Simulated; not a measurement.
A calculation on AlB2-type AlB2 returned lattice constant a 2.974 Å, lattice parameter c 3.231 Å, equilibrium volume per atom 8.25 Å³/atom, cohesive energy 6.18 eV/atom.

For reference: lattice constant a 3.006 Å (measured, 300 K, no zero-point or thermal correction, Al-deficient sample, Al0.89B2; as tabulated in Loa et al. (2002), arXiv:cond-mat/0206051); lattice parameter c 3.255 Å (measured, 300 K, not corrected to a static lattice, Al-deficient sample, Al0.89B2; as tabulated in Loa et al. (2002), arXiv:cond-mat/0206051).

Question: Which level of theory produced these numbers?
A. LDA
B. r²SCAN
C. HSE06
D. PBEsol

Answer: A, LDA

The others give: PBEsol 2.997 Å, 3.266 Å, 8.47 Å³/atom, 5.79 eV/atom; HSE06 2.992 Å, 3.274 Å, 8.46 Å³/atom, 5.34 eV/atom; r²SCAN 2.993 Å, 3.270 Å, 8.45 Å³/atom, 5.37 eV/atom.

Unless a cell is named, each level is at its own relaxed cell (HSE06 8.46, LDA 8.25, PBEsol 8.47, r²SCAN 8.45 Å³/atom).

Caveats: exact exchange on metals is sensitive to the k mesh and can open a false gap (HSE06). The program's density-functional and Hartree–Fock values are scalar-relativistic unless marked +SOC, with PAW data made under PBE.
